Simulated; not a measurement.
```
CELL_PARAMETERS angstrom
      4.23930     0.00000     0.00000
      0.00000     5.99490     0.00000
      0.00000     0.00000    29.58705
ATOMIC_POSITIONS crystal
  Ge 0.00000 0.96541 0.00464
  Ge 0.50000 0.20074 0.99742
  Ge 0.50000 0.46541 0.06258
  Ge 0.00000 0.70074 0.06981
  Mg 0.00000 0.99407 0.13818
  Se 0.50000 0.25370 0.13867
  Mg 0.50000 0.51104 0.21064
  Se 0.00000 0.75922 0.21206
  Mg 0.00000 0.00957 0.28336
  Se 0.50000 0.25929 0.28226
  Mg 0.50000 0.50820 0.35420
  Se 0.00000 0.75814 0.35471
  Mg 0.00000 0.00775 0.42631
  Se 0.50000 0.25795 0.42592
  Mg 0.50000 0.50742 0.49766
  Se 0.00000 0.75750 0.49790
  Mg 0.00000 0.00742 0.56956
  Se 0.50000 0.25750 0.56932
  Mg 0.50000 0.50775 0.64091
  Se 0.00000 0.75795 0.64130
  Mg 0.00000 0.00820 0.71303
  Se 0.50000 0.25814 0.71252
  Mg 0.50000 0.50957 0.78387
  Se 0.00000 0.75929 0.78497
  Mg 0.00000 0.01104 0.85658
  Se 0.50000 0.25922 0.85516
  Mg 0.50000 0.49407 0.92905
  Se 0.00000 0.75370 0.92855
```

These are PBE (plane waves to 420 eV, PAW) values and carry that method's errors. Spin–orbit coupling is left out; PBE gaps are too small against experiment. Its k-point mesh 7×5×1, Fermi–Dirac width 0.01 eV.

Question: This cell holds two materials in layers. Name them, and give its gap.

Answer: A (110) superlattice of 2 layers of Ge and 12 of MgSe (both in the zinc blende type), in-plane lattice that of MgSe; the cell holds Ge4Mg12Se12 (MgSe held in this type, which need not be the stable form).
The strain of bulk Ge held on this lattice, in plane and along the normal is +4.06 %, then -1.42 % and the PBE gap of the superlattice over the mesh and listed points off it is 0.90 eV.
